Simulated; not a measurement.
# Parameter sweep on YbPb3 (Pm-3m, 4 atoms in the cell)

```
YbPb3
1.0
    4.85900     0.00000     0.00000
    0.00000     4.85900     0.00000
    0.00000     0.00000     4.85900
Pb Yb
3 1
Direct
  0.00000   0.50000   0.50000
  0.50000   0.00000   0.50000
  0.50000   0.50000   0.00000
  0.00000   0.00000   0.00000
```
Moments meant for the start (each program seeds them in its own way; μB, in the order of the atoms Pb Pb Pb Yb): 0.0 0.0 0.0 1.0.

Base run A: the program with PBEsol, default PAW files made with PBE, self-consistent single point.

Its settings: basis.ecutwfc = 420 eV; kpoints.mp_grid.grid = 9 9 9; hamiltonian.xc = pbesol; hamiltonian.pseudopotentials = {kind: paw} (the program's default PAW files); magnetization.spin_polarized = true; scf.occupations.method = methfessel_paxton; scf.occupations.width = 0.136 eV.

The starting cell comes from a database of published, mostly measured structures (it also holds non-ambient and calculated ones), without a prior relaxation at this level. The starting moments vanished: the run ended non-magnetic, which need not be the lowest state. The program warned that a starting moment was not kept. The program's pressure includes its estimate of the finite-basis (Pulay) stress.

ΔF is the free energy per atom less that of run A. 

| run | kpoints.mp_grid.grid, scf.occupations.width | ΔF (meV/atom) | pressure (GPa) | TS (meV/atom) | k-points |
|---|---|---|---|---|---|
| A | 9 9 9, 0.136 eV | 0.00 | -1.26 | 0.1 | 35 |
| B | 7 7 7, 0.03 eV | 8.8 | -1.20 | 0.2 | 20 |
| C | 7 7 7, 0.1 eV | 8.6 | -1.20 | 0.2 | 20 |
| D | 7 7 7, 0.3 eV | 30.6 | -1.46 | -42.1 | 20 |
| E | 8 8 8, 0.03 eV | 1.24 | -1.21 | 0.0 | 35 |
| F | 8 8 8, 0.1 eV | 1.33 | -1.25 | 0.0 | 35 |
| G | 8 8 8, 0.3 eV | 25.1 | -1.47 | -42.6 | 35 |
| H | 9 9 9, 0.03 eV | 0.05 | -1.24 | -0.1 | 35 |
| I | 9 9 9, 0.1 eV | 0.06 | -1.25 | 0.1 | 35 |
| J | 9 9 9, 0.3 eV | 23.7 | -1.45 | -41.3 | 35 |
| K | 11 11 11, 0.03 eV | -1.03 | -1.30 | 0.0 | 56 |
| L | 11 11 11, 0.1 eV | -1.00 | -1.29 | 0.0 | 56 |
| M | 11 11 11, 0.3 eV | 23.1 | -1.45 | -42.2 | 56 |

Run C against A: The free energy rises by 8.6 meV/atom and the pressure hardly changes (-1.26 to -1.20 GPa).

Run M against A: The free energy rises by 23.1 meV/atom and the pressure goes from -1.26 to -1.45 GPa.

Keys are those of the program.
